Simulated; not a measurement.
We consider fluorite PbF₂ (high-temperature phase), described by PBE-D3(BJ) (plane waves, PAW). At this level an interatomic distance lies near a switch of the dispersion term, which can move the equilibrium cell.

Settings: plane-wave cutoff 520 eV, 10×10×10 k mesh, Fermi–Dirac smearing 0.01 eV, scalar-relativistic PAW data made under PBE.

The cell is scaled about its equilibrium volume:

```csv
V (Å³/atom),P (GPa),direct gap at Γ (eV),smallest gap on the k mesh (eV)
16.608,5.02,9.087,4.419
16.962,3.15,8.931,4.425
17.315,1.48,8.780,4.429
17.669,0.00,8.632,4.430
18.022,-1.33,8.489,4.429
18.375,-2.49,8.348,4.416
18.729,-3.45,8.211,4.400
```

The fundamental gap (4.42 eV at the equilibrium volume, with added k points) lies elsewhere than Γ–Γ.

Spin–orbit coupling is not included; with these elements it can move the gap by several tenths of an eV or more.
